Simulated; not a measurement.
Starting structure for a constructed model of the (0001) surface of hcp Co, ferromagnetic, (√3x√3)R30° layer of Bi, one a cell, in the other hollow (bottom of the slab: a bare face, its two planes held).

```yaml
crystal:
  lattice:
    - [3.73938, 2.15893, 0.00000]
    - [-3.73938, 2.15893, 0.00000]
    - [0.00000, 0.00000, 29.00000]
  atoms:
    - { symbol: Co, position: [0.33333, 0.00000, 0.28357] }
    - { symbol: Co, position: [0.66667, 0.66667, 0.28357] }
    - { symbol: Co, position: [0.00000, 0.33333, 0.28357] }
    - { symbol: Co, position: [0.33333, 0.33333, 0.35310] }
    - { symbol: Co, position: [0.66667, 0.00000, 0.35310] }
    - { symbol: Co, position: [0.00000, 0.66667, 0.35310] }
    - { symbol: Co, position: [0.33333, 0.00000, 0.42262] }
    - { symbol: Co, position: [0.66667, 0.66667, 0.42262] }
    - { symbol: Co, position: [0.00000, 0.33333, 0.42262] }
    - { symbol: Co, position: [0.33333, 0.33333, 0.49215] }
    - { symbol: Co, position: [0.66667, 0.00000, 0.49215] }
    - { symbol: Co, position: [0.00000, 0.66667, 0.49215] }
    - { symbol: Co, position: [0.33333, 0.00000, 0.56168] }
    - { symbol: Co, position: [0.66667, 0.66667, 0.56168] }
    - { symbol: Co, position: [0.00000, 0.33333, 0.56168] }
    - { symbol: Co, position: [0.33333, 0.33333, 0.63121] }
    - { symbol: Co, position: [0.66667, 0.00000, 0.63121] }
    - { symbol: Co, position: [0.00000, 0.66667, 0.63121] }
    - { symbol: Bi, position: [0.33333, 0.66667, 0.71643] }
```

Calculation: PBE (plane waves to 420 eV, PAW).

Set-up: 19 atoms, 12.6 Å thick at the start; mesh 10x10x1; 0.1 eV smearing; dipole correction on; 6 atoms held, the rest relaxed; start symmetry kept, larger cells not searched; spin-polarised, no spin-orbit, no U. Held atoms (counted from 1): 1, 2, 3, 4, 5, 6.

**Question.** Which atoms move most when this structure relaxes, how far, and what energy is gained?

**Answer.** the energy falls by 0.25 eV. The run ends with a moment of 28.8 μB a cell. In PBE it is, or lies within 0.01 eV a 1x1 cell of, the lowest of the 2 structures of its composition computed so far; larger cells were not tried. Moves over a fifth of the largest (Å, atoms counted from 1):

```tsv
atom	Δx	Δy	Δz
Bi19	0.00	0.00	-0.29
```

Path of the relaxation:

| step | E − E_final (eV) | largest force component (eV/Å) |
|---|---|---|
| 1 | 0.250 | 1.430 |
| 2 | 0.030 | 0.458 |
| 3 | 0.012 | 0.429 |
| 4 | 0.001 | 0.063 |
| 5 | 0.000 | 0.005 |
